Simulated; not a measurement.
The reference is MgO in the rock salt structure (space group Fm-3m, No. 225).

MgO is taken in the cubic space group Fm-3m (No. 225), the rock salt structure, Pearson symbol cF8. Conventional cell: a = 4.254 Å, b = 4.254 Å, c = 4.254 Å, α = 90.00°, β = 90.00°, γ = 90.00°. O on 4a sees 6 Mg at 2.127 Å (octahedral). Mg on 4b sees 6 O at 2.127 Å (octahedral). (Neighbours: up to the widest gap in distance over summed covalent radii, below 1.35, at either atom; cation-cation and far metal-metal contacts left out.)
(The calculation used a cell of 2 atoms; values per cell refer to that cell.)

The values are results of plane-wave PAW DFT at the PBE level (unnamed code 420 eV), no spin polarisation and no spin-orbit coupling, not measurements.

One change was made to it. Results:

The gap character stays direct at Γ; the Fermi level relative to the doped band's edge (positive inside the band; to 0.05 eV) comes out as +0.30 eV; the gap between the host's bands goes up by 0.36 eV, from 4.46 eV to 4.82 eV.

**Question.** Which of these changes matches the shifts?
A) holes 1.0×10^21 cm⁻³
B) holes 1.0×10^22 cm⁻³
C) electrons 1.0×10^22 cm⁻³

**Answer.** B, holes 1.0×10^22 cm⁻³. For comparison, the Fermi level from band edge in the other runs: holes 1.0×10^21 cm⁻³ gives +0.05 eV; electrons 1.0×10^22 cm⁻³ gives +2.75 eV.

Charged cell with a jellium background, held at the undoped lattice constant; a magnetic state of the doped carriers was not tried. Band edges are those of the host's band count, and energies are not comparable with the neutral cell. No symmetry-breaking start was tried, so stability is untested.
